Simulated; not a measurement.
Step 3 of the relaxation of Zr on the Ta site in epsilon TaN, charge 0: positions (Å) and forces (eV/Å). Level of theory: PBE, PAW (plane waves to 420 eV). 4×4×4 Γ-centred k-points, no spin polarisation. The relaxation began from host sites. No random moves were made, so the site's symmetry is held.

```
72
Lattice="10.4545 0.0000 0.0000 -5.2273 9.0539 0.0000 0.0000 0.0000 8.7642" Properties=species:S:1:pos:R:3:forces:R:3 pbc="T T T"
Zr     0.0000     0.0000     0.0000    0.0000    0.0000    0.0000
Ta    -0.0035     3.0237     1.4617   -0.0173   -0.0551   -0.0366
Ta     2.6203     1.5089     1.4617   -0.0391   -0.0425   -0.0366
N     -1.0527     1.8234     0.0000   -0.1088    0.1884    0.0000
N      2.1055     0.0000     0.0000    0.2176    0.0000    0.0000
N      1.5860     2.7470     0.0000   -0.0070   -0.0121    0.0000
Ta     0.0000     0.0000     2.9667    0.0000    0.0000   -0.3096
Ta    -0.0018     3.0221     4.3821    0.0036   -0.0257    0.0000
Ta     2.6181     1.5095     4.3821   -0.0241   -0.0098    0.0000
N     -1.0278     1.7803     2.9257   -0.0037    0.0063    0.0424
N      2.0557     0.0000     2.9257    0.0073    0.0000    0.0424
N      1.5890     2.7523     2.9238    0.0094    0.0162    0.0232
Ta     0.0000     0.0000     5.7975    0.0000    0.0000    0.3096
Ta    -0.0035     3.0237     7.3026   -0.0173   -0.0551    0.0366
Ta     2.6203     1.5089     7.3026   -0.0391   -0.0425    0.0366
N     -1.0278     1.7803     5.8385   -0.0037    0.0063   -0.0424
N      2.0557     0.0000     5.8385    0.0073    0.0000   -0.0424
N      1.5890     2.7523     5.8404    0.0094    0.0162   -0.0232
Ta    -2.6152     4.5297     0.0000    0.0064   -0.0110    0.0000
Ta    -2.6069     7.5450     1.4617   -0.0391    0.0425   -0.0366
Ta     0.0000     6.0359     1.4622    0.0000    0.0000   -0.0263
N     -3.6413     6.3069     0.0000   -0.0070    0.0121    0.0000
N     -0.5645     4.5343     0.0000    0.0087    0.0399    0.0000
N     -1.0182     7.2756     0.0000    0.0302   -0.0275    0.0000
Ta    -2.6141     4.5277     2.9244   -0.0094    0.0162   -0.0138
Ta    -2.6092     7.5444     4.3821   -0.0241    0.0098    0.0000
Ta     0.0000     6.0359     4.3821    0.0000    0.0000    0.0000
N     -3.6383     6.3016     2.9238    0.0094   -0.0162    0.0232
N     -0.5637     4.5302     2.9238    0.0073   -0.0054    0.0059
N     -1.0221     7.2770     2.9238   -0.0083   -0.0036    0.0059
Ta    -2.6141     4.5277     5.8398   -0.0094    0.0162    0.0138
Ta    -2.6069     7.5450     7.3026   -0.0391    0.0425    0.0366
Ta     0.0000     6.0359     7.3021    0.0000    0.0000    0.0263
N     -3.6383     6.3016     5.8404    0.0094   -0.0162   -0.0232
N     -0.5637     4.5302     5.8404    0.0073   -0.0054   -0.0059
N     -1.0221     7.2770     5.8404   -0.0083   -0.0036   -0.0059
Ta     5.2304     0.0000     0.0000   -0.0128    0.0000    0.0000
Ta     5.2273     3.0180     1.4622    0.0000    0.0000   -0.0263
Ta     7.8377     1.5149     1.4617    0.0564   -0.0126   -0.0366
N      4.2091     1.7783     0.0000    0.0302    0.0275    0.0000
N      7.2826     0.0000     0.0000    0.0139    0.0000    0.0000
N      6.8099     2.7560     0.0000   -0.0390    0.0124    0.0000
Ta     5.2281     0.0000     2.9244    0.0187    0.0000   -0.0138
Ta     5.2273     3.0180     4.3821    0.0000    0.0000    0.0000
Ta     7.8382     1.5126     4.3821    0.0205   -0.0160    0.0000
N      4.2051     1.7769     2.9238   -0.0083    0.0036    0.0059
N      7.2765     0.0000     2.9238   -0.0187    0.0000    0.0232
N      6.8131     2.7533     2.9238    0.0010   -0.0090    0.0059
Ta     5.2281     0.0000     5.8398    0.0187    0.0000    0.0138
Ta     5.2273     3.0180     7.3021    0.0000    0.0000    0.0263
Ta     7.8377     1.5149     7.3026    0.0564   -0.0126    0.0366
N      4.2051     1.7769     5.8404   -0.0083    0.0036   -0.0059
N      7.2765     0.0000     5.8404   -0.0187    0.0000   -0.0232
N      6.8131     2.7533     5.8404    0.0010   -0.0090   -0.0059
Ta     2.6121     4.5242     0.0000    0.0064    0.0110    0.0000
Ta     2.6104     7.5391     1.4617    0.0564    0.0126   -0.0366
Ta     5.2238     6.0302     1.4617   -0.0173    0.0551   -0.0366
N      1.5827     6.2979     0.0000   -0.0390   -0.0124    0.0000
N      4.6628     4.5196     0.0000    0.0087   -0.0399    0.0000
N      4.1745     7.2305     0.0000   -0.1088   -0.1884    0.0000
Ta     2.6132     4.5262     2.9244   -0.0094   -0.0162   -0.0138
Ta     2.6109     7.5413     4.3821    0.0205    0.0160    0.0000
Ta     5.2255     6.0318     4.3821    0.0036    0.0257    0.0000
N      1.5859     6.3006     2.9238    0.0010    0.0090    0.0059
N      4.6636     4.5237     2.9238    0.0073    0.0054    0.0059
N      4.1994     7.2736     2.9257   -0.0037   -0.0063    0.0424
Ta     2.6132     4.5262     5.8398   -0.0094   -0.0162    0.0138
Ta     2.6104     7.5391     7.3026    0.0564    0.0126    0.0366
Ta     5.2238     6.0302     7.3026   -0.0173    0.0551    0.0366
N      1.5859     6.3006     5.8404    0.0010    0.0090   -0.0059
N      4.6636     4.5237     5.8404    0.0073    0.0054   -0.0059
N      4.1994     7.2736     5.8385   -0.0037   -0.0063   -0.0424
```

The cell's energy here lies 0.010 eV above the relaxed end, reached after 5 steps.
